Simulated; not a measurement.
**metastable polar orthorhombic ZrO2: the defect O vacancy + Sc on the Zr site + Sc on the Zr site (V_O+Sc_Zr+Sc_Zr)**

The numbers are results of PBE, PAW (plane waves to 420 eV), not measurements. A 2×2×2 supercell of 96 sites was used; the energies come from a 2×2×2 shifted sampling of its zone. Sites at the start: the O(1,3-fold) site; Zr 2.04 Å away; Zr 2.16 Å away. Finite-size correction: monopole term and site-potential alignment. Dielectric constants: PBE linear response of the host. These values are not converged in cell size to better than tenths of an eV.  Spin–orbit coupling is left out. Each state is the lowest found from its start.

```csv
charge,moment (μB),point group,largest move off a lattice site (Å),image correction with alignment (eV)
+1†,1.0,–,0.29,-0.20
0,not spin-polarised,C1,0.30,0.00
−1,1.0,C1,0.16,0.30
```

† Not settled in this cell, so no level is given: charge +1: level within 0.1 eV of a band edge or past it.

Point groups are those of the whole cell at tolerances of 0.03 and 0.1 Å ("near" where only the looser one holds); none is given for unsettled states.

Transition levels above the valence-band maximum: ε(0/−1) = 3.22 eV. On the lower envelope of the bound states, inside the gap: (0/−1) at 3.22 eV.

Flagged in the runs: a host whose relaxation on this sampling wasn't shown to rest, a strain field that reaches the edge of the cell.

All states together cost about 5 core-hours (a rough figure).
